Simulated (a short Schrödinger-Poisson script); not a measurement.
## Symmetric double-gate stack, ZrO2 on p-type Ge(100)

Stack: symmetric double-gate stack, ZrO2 on p-type Ge(100), at 77 K.

| layer | material | thickness (nm) | Na (cm⁻³) |
|---|---|---|---|
| 1 | ZrO2 | 9.9 | - |
| 2 | Ge | 14 | 2e17 |
| 3 | ZrO2 | 9.9 | - |

Constants are typed, rounded textbook-type inputs, not results; the design itself was drawn at random and stands for no fabricated device. ZrO2: permittivity 25, conduction-band edge (eV) 1.4, gap (eV) 5.7, electron mass (mₑ) 0.3. Ge: permittivity 16, conduction-band edge (eV) 0, gap (eV) 0.664, Nv at 300 K (cm⁻³) 6e18.

Channel valleys (confinement mass, in-plane density-of-states mass, number): L4 0.12, 0.295, 4. At the gates, both at one voltage, the conduction-band edge of layer 1 lies 1.76 eV − eVg above the Fermi level of the channel. Gaps are held at their typed values at every temperature. Mesh 0.03 nm at interfaces.

Solved with a short Schrödinger-Poisson script written for these runs: 1D Poisson equation in equilibrium, electrons quantum, Hartree (BenDaniel-Duke, 12 states a valley, the channel's in-plane mass for all, wave functions ending at the dielectric), parabolic valleys, classical holes, full ionisation, no traps, pinning or gate leakage.

```tsv
Vg (V)	electrons (cm⁻²)	C (μF/cm²)	L4 E0 (meV)	L4 E1 (meV)
0.35	6.56e9	0.160	41.2	88.3
0.45	1.12e12	2.48	6.0	47.8
0.55	2.75e12	2.71	-1.8	33.5
0.65	4.49e12	2.86	-6.9	22.8
0.75	6.31e12	2.98	-10.9	14.3
0.85	8.21e12	3.09	-14.1	7.7
0.95	1.02e13	3.18	-16.6	2.4
1.05	1.22e13	3.24	-18.7	-1.9
```

Gate voltages with under 1e6 electrons/cm² are left out.

Subbands count from the Fermi level. The capacitance is that of both gates.

Only the L valleys are kept; under strong confinement the Δ valleys of Ge fill too.
